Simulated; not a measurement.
A periodic model of liquid or glassy (it is in mid-quench) Si24O47H2: The frame is taken from the quench, at a set temperature of 1440 K (mean kinetic temperature of the ramp that ends there 1617 K), run with the CHGNet potential and a short-range wall. O atoms were pushed apart under 1.9 Å during the dynamics, to hinder bonds among them. The volume is set by the preparation, not predicted. It is a model cell: composition and starting density were chosen by hand, and all elements were melted together. Formal charges leave 4 electrons over. The stretch lasted under a few ps.

```yaml
crystal:
  lattice:
    - [10.45996, 0.00000, 0.00000]
    - [0.00000, 10.45996, 0.00000]
    - [0.00000, 0.00000, 10.45996]
  atoms:
    - { symbol: Si, position: [0.62886, 0.92192, 0.87612] }
    - { symbol: Si, position: [0.30937, 0.69975, 0.60207] }
    - { symbol: Si, position: [0.75060, 0.74693, 0.29013] }
    - { symbol: Si, position: [0.58867, 0.64542, 0.97478] }
    - { symbol: Si, position: [0.19418, 0.42941, 0.53469] }
    - { symbol: Si, position: [0.65648, 0.95820, 0.58360] }
    - { symbol: Si, position: [0.94722, 0.87846, 0.90006] }
    - { symbol: Si, position: [0.64109, 0.00834, 0.15837] }
    - { symbol: Si, position: [0.48388, 0.82171, 0.39544] }
    - { symbol: Si, position: [0.31247, 0.65124, 0.89701] }
    - { symbol: Si, position: [0.86834, 0.18727, 0.25761] }
    - { symbol: Si, position: [0.08354, 0.06391, 0.09132] }
    - { symbol: Si, position: [0.81985, 0.70550, 0.55439] }
    - { symbol: Si, position: [0.94072, 0.34395, 0.68217] }
    - { symbol: Si, position: [0.02185, 0.57489, 0.89910] }
    - { symbol: Si, position: [0.04941, 0.85429, 0.63964] }
    - { symbol: Si, position: [0.69266, 0.41932, 0.56842] }
    - { symbol: Si, position: [0.16810, 0.46420, 0.25469] }
    - { symbol: Si, position: [0.61345, 0.41312, 0.81071] }
    - { symbol: Si, position: [0.36806, 0.68478, 0.17653] }
    - { symbol: Si, position: [0.24899, 0.28006, 0.03345] }
    - { symbol: Si, position: [0.90455, 0.09356, 0.54711] }
    - { symbol: Si, position: [0.90514, 0.49836, 0.16599] }
    - { symbol: Si, position: [0.35839, 0.07411, 0.19716] }
    - { symbol: O, position: [0.30984, 0.73067, 0.75633] }
    - { symbol: O, position: [0.54740, 0.96622, 0.48379] }
    - { symbol: O, position: [0.97095, 0.11194, 0.16365] }
    - { symbol: O, position: [0.84821, 0.71901, 0.40178] }
    - { symbol: O, position: [0.29847, 0.55567, 0.21732] }
    - { symbol: O, position: [0.72849, 0.10119, 0.24050] }
    - { symbol: O, position: [0.17248, 0.78931, 0.57935] }
    - { symbol: O, position: [0.77545, 0.60572, 0.16820] }
    - { symbol: O, position: [0.48738, 0.99685, 0.20352] }
    - { symbol: O, position: [0.77798, 0.33852, 0.66033] }
    - { symbol: O, position: [0.85908, 0.34671, 0.21793] }
    - { symbol: O, position: [0.14956, 0.15556, 0.98108] }
    - { symbol: O, position: [0.16567, 0.58506, 0.87287] }
    - { symbol: O, position: [0.56697, 0.96580, 0.73164] }
    - { symbol: O, position: [0.93526, 0.76257, 0.65777] }
    - { symbol: O, position: [0.04113, 0.55096, 0.24211] }
    - { symbol: O, position: [0.02687, 0.92614, 0.03296] }
    - { symbol: O, position: [0.61662, 0.00880, 0.00220] }
    - { symbol: O, position: [0.15510, 0.37525, 0.12180] }
    - { symbol: O, position: [0.74529, 0.87391, 0.18605] }
    - { symbol: O, position: [0.19188, 0.35639, 0.38761] }
    - { symbol: O, position: [0.64153, 0.39716, 0.42632] }
    - { symbol: O, position: [0.28433, 0.55982, 0.53697] }
    - { symbol: O, position: [0.06437, 0.91189, 0.78336] }
    - { symbol: O, position: [0.36895, 0.79635, 0.28689] }
    - { symbol: O, position: [0.28794, 0.72824, 0.03785] }
    - { symbol: O, position: [0.95264, 0.45638, 0.80019] }
    - { symbol: O, position: [0.88857, 0.15946, 0.39985] }
    - { symbol: O, position: [0.76835, 0.55751, 0.57305] }
    - { symbol: O, position: [0.69253, 0.80178, 0.57418] }
    - { symbol: O, position: [0.60561, 0.73552, 0.34234] }
    - { symbol: O, position: [0.37458, 0.21239, 0.12339] }
    - { symbol: O, position: [0.76350, 0.06106, 0.59733] }
    - { symbol: O, position: [0.56990, 0.45604, 0.66391] }
    - { symbol: O, position: [0.43493, 0.74838, 0.52829] }
    - { symbol: O, position: [0.57494, 0.77311, 0.88861] }
    - { symbol: O, position: [0.43145, 0.56459, 0.90653] }
    - { symbol: O, position: [0.27494, 0.35229, 0.63397] }
    - { symbol: O, position: [0.99041, 0.51148, 0.03802] }
    - { symbol: O, position: [0.03877, 0.39864, 0.56458] }
    - { symbol: O, position: [0.94995, 0.18870, 0.68335] }
    - { symbol: O, position: [0.21272, 0.02208, 0.18060] }
    - { symbol: O, position: [0.66538, 0.52445, 0.91777] }
    - { symbol: O, position: [0.01020, 0.98340, 0.54649] }
    - { symbol: O, position: [0.79729, 0.91399, 0.88957] }
    - { symbol: O, position: [0.52671, 0.66546, 0.11739] }
    - { symbol: O, position: [0.95625, 0.71476, 0.88388] }
    - { symbol: H, position: [0.70361, 0.41553, 0.36751] }
    - { symbol: H, position: [0.25128, 0.25942, 0.65517] }
```

All values below come from PBE, scalar-relativistic without spin-orbit coupling (plane waves to 420 eV, PAW). Sampling: the zone centre alone; Fermi-Dirac width 0.1 eV; no spin polarisation.

Task: What static pressure (without the ions' kinetic part) does the frame have on this sampling and cutoff?

Result: -3.02 GPa

Task: Give the DFT forces beside those of the CHGNet potential, and the mean absolute difference of the components.

Result: 
```tsv
atom	Fx	Fy	Fz	Fx CHGNet	Fy CHGNet	Fz CHGNet
Si1	2.12	-0.86	-2.40	1.77	-0.96	-2.62
Si2	-2.30	1.48	1.18	-2.20	1.68	0.86
Si3	-1.41	-0.81	-5.50	-1.35	-0.54	-5.59
Si4	-4.09	-1.97	-0.41	-3.76	-1.38	0.09
Si5	-1.23	-0.98	-1.71	-1.35	-0.34	-1.96
Si6	-2.49	-3.78	4.59	-2.55	-3.73	4.48
Si7	3.11	-2.15	-0.29	3.01	-2.26	-0.47
Si8	1.30	-3.00	-0.91	1.47	-3.06	-0.63
Si9	1.06	-0.52	2.79	1.04	-0.43	2.73
Si10	-3.82	1.46	-0.76	-3.83	1.55	-0.94
Si11	-1.52	0.80	-4.09	-1.66	0.88	-4.21
Si12	4.79	-3.86	-4.09	4.28	-4.14	-3.82
Si13	-1.59	-0.13	2.22	-1.40	0.16	2.35
Si14	0.29	2.76	0.76	0.76	2.69	1.02
Si15	-3.85	-1.54	-0.40	-3.95	-1.40	-0.08
Si16	2.49	3.45	0.06	2.57	3.37	0.22
Si17	-2.46	4.21	0.80	-1.60	4.24	0.37
Si18	1.98	-1.72	-0.74	1.59	-1.11	-0.31
Si19	-1.20	-1.54	1.40	-0.72	0.09	0.61
Si20	0.97	0.30	-4.11	0.87	0.35	-4.03
Si21	0.14	-0.15	-0.97	-0.38	-0.21	0.19
Si22	1.80	2.43	1.48	1.72	2.24	1.16
Si23	-0.07	1.16	0.26	-0.30	1.62	0.20
Si24	-2.43	2.50	0.15	-2.06	1.80	-0.33
O25	1.34	-0.79	0.45	1.43	-0.89	0.71
O26	-3.07	-1.01	-4.81	-3.11	-0.65	-4.83
O27	-5.02	3.52	4.17	-4.72	3.54	4.05
O28	1.84	0.49	-0.08	1.96	0.38	0.17
O29	-0.95	-1.19	1.73	-0.88	-1.46	1.79
O30	0.64	2.84	-0.55	0.54	2.85	-0.57
O31	1.48	-0.75	-1.31	1.44	-0.86	-1.39
O32	2.02	0.27	2.46	2.17	0.02	2.37
O33	2.71	-1.28	0.43	2.05	-0.53	0.37
O34	2.49	-1.45	0.18	1.79	-1.43	0.54
O35	0.35	-0.22	0.03	0.36	-0.35	0.07
O36	0.28	0.88	1.21	0.46	1.11	1.06
O37	3.81	-0.35	-0.12	3.94	-0.38	-0.06
O38	2.67	0.02	0.88	2.88	0.07	1.03
O39	-4.79	-3.70	-3.26	-5.13	-3.77	-3.56
O40	-1.34	-0.25	2.76	-1.13	-0.45	3.41
O41	-0.88	0.20	-1.43	-0.55	0.45	-1.37
O42	-0.66	1.00	1.19	-0.65	1.01	1.15
O43	1.27	-1.33	1.46	1.95	-2.01	0.61
O44	-1.19	-0.62	1.24	-1.25	-0.82	1.23
O45	0.05	3.79	-1.81	0.21	3.65	-1.96
O46	-2.03	-1.52	1.55	-2.51	-1.72	2.07
O47	-1.61	0.04	-0.03	-1.69	-0.13	0.02
O48	-1.68	0.51	1.40	-1.69	0.71	1.58
O49	0.56	0.25	0.68	0.50	0.33	0.53
O50	1.32	-0.04	0.63	1.32	-0.05	0.55
O51	0.62	-0.69	-0.69	0.57	-0.71	-0.85
O52	1.41	-0.50	5.03	1.54	-0.43	5.16
O53	1.80	2.30	-0.51	1.59	2.01	-0.36
O54	2.10	0.64	0.65	2.38	0.39	0.74
O55	-0.77	0.75	0.64	-0.78	0.63	0.49
O56	-1.00	-0.14	-0.01	-1.00	-0.29	-0.20
O57	0.56	0.49	-0.58	0.66	0.52	-0.38
O58	0.25	-0.11	-0.50	-0.14	-0.41	0.49
O59	-0.02	0.96	-1.13	-0.13	0.73	-0.91
O60	1.05	1.31	0.44	1.13	0.91	0.47
O61	2.99	-0.78	0.64	3.10	-1.14	0.49
O62	0.84	-4.11	2.33	0.94	-4.41	2.51
O63	-2.14	-0.11	-1.72	-2.27	-0.03	-2.64
O64	-0.68	0.55	0.99	-1.00	0.56	1.12
O65	0.79	-1.06	-2.07	0.61	-1.03	-2.14
O66	-0.02	-0.33	0.17	-0.03	-0.02	0.22
O67	1.24	1.05	0.28	0.80	0.12	-0.62
O68	-0.09	-1.13	-0.31	-0.04	-1.21	-0.20
O69	-0.73	0.20	-1.03	-0.72	0.23	-1.00
O70	-1.35	0.15	0.76	-1.41	0.05	0.62
O71	-0.67	0.87	1.43	-0.62	0.80	1.59
H72	2.11	0.56	-2.78	2.57	0.68	-2.93
H73	0.55	2.26	-0.45	0.57	2.32	-0.52
```
(forces in eV/Å)
Mean absolute difference 0.217 eV/Å against an r.m.s. DFT component of 1.89 eV/Å.
